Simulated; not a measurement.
Take PbSe in the rock salt structure (space group Fm-3m, No. 225; a = 6.178 Å) as the base. Axes: x, y, z lie along the cube axes.

Level of theory: r2SCAN, PAW, 500 eV (scalar-relativistic without spin-orbit coupling).

For the base:

- Valley order: L along ⟨111⟩ 0.67 eV; a point along ⟨110⟩, about 0.6 Å⁻¹ from Γ 1.46 eV

Perturbation: uniaxial strain ε_zz = +1.00 %, all other strain components held at zero, atoms relaxed at fixed cell.

Problem. What happens to the valley order and stress?

Solution. The valley order (the lowest conduction-band minima on the path, energy above the VBM, named in the base's zone) goes from L along ⟨111⟩ 0.67 eV; a point along ⟨110⟩, about 0.6 Å⁻¹ from Γ 1.46 eV to L along [1-11] 0.69 eV; a point along [1-10], about 0.6 Å⁻¹ from Γ 1.49 eV (the strain makes the ⟨110⟩ valleys out of the xy plane, such as [101], inequivalent to this one, and the path does not sample them); the stress (xx, yy, zz, yz, xz, xy; compression positive) amounts to (-0.14, -0.14, -1.20, 0.00, 0.00, 0.00) GPa.

With Pb present, leaving out spin-orbit coupling can change the band edges. The levels and masses belong to the bands next to the band gap. Stability against distortions was not tested.
